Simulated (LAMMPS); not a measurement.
LAMMPS 22 Jul 2025, classical MD, BKS: SiO2, 24000 atoms.

```
Property                                                                                                    Value
-----------------------------------------------  ----------------------------------------------------------------
task                                                                                                      MD, nve
potential                                                                                                     BKS
copies of the repeat unit                                                                                10×10×10
shape (slab and sphere leave vacuum in the box)                                                              bulk
temperature                                                                                                1500 K
steps                                                                                                         500
timestep                                                                                                     1 fs
neighbor skin                                                                                                 2 Å
neigh_modify                                                                            every 1 delay 0 check yes
thermo                                                                                                        100
kspace_style                                                                                                 pppm
kspace_accuracy                                                                                            0.0001
pair cutoff                                                                                                  10 Å
newton                                                                                               on (default)
atom_modify sort (bins of 2 Å where set)                                                           1000 (default)
comm_style                                                                                        brick (default)
kspace_modify                                                                           order 5 diff ik (default)
box                                                                                          73.0 × 73.0 × 73.0 Å
start                                            generated ideal β-cristobalite lattice, warmed in an untimed run
compared values                                           energy and forces of the first step, drift over the run
```

Machine: one whole node, Arm Neoverse V2, 96 cores on 1 socket, no SMT, 1 L3 cache group.

Wall times, medians of two to five repeats, each run alone on the node (launch to exit). Unless noted, each process is bound to its own block of adjacent cores. The times hold for this build (PyPI wheel: MPICH, OPENMP and OPT packages). Scratch files lie in a memory file system. A preparatory run goes ahead and isn't timed.

The candidates, on 32 cores each, agree within 1.0 meV/atom in energy, 10 meV/Å in forces on 48 atoms, 0.20 meV an atom in drift of the total energy:
A. 32 ranks, suffix = none (plain styles) (default)
B. 32 ranks, suffix = omp
C. 8 ranks × 4 threads, suffix = omp
D. 4 ranks × 8 threads, suffix = omp

Problem. Which choice gives the shortest wall time?

Solution. B and A, at 2.1 s, level within 8 % or the scatter of repeats. At the other end D takes 2.1× as long.

| candidate | wall time | repeats | neighbour list builds |
|---|---|---|---|
| B | 2.1 s | 3 runs within 1 % | 15 |
| A | 2.1 s | 3 runs within 1 % | 15 |
| C | 3.1 s | 3 runs within 1 % | 15 |
| D | 4.3 s | 3 runs within 1 % | 15 |

From the slowest to the fastest: The largest move is in long-range solver (Kspace): 2.9 s to 0.73 s. What the program resolved moves too: grid of ranks from 1 by 2 by 2 to 2 by 4 by 4.
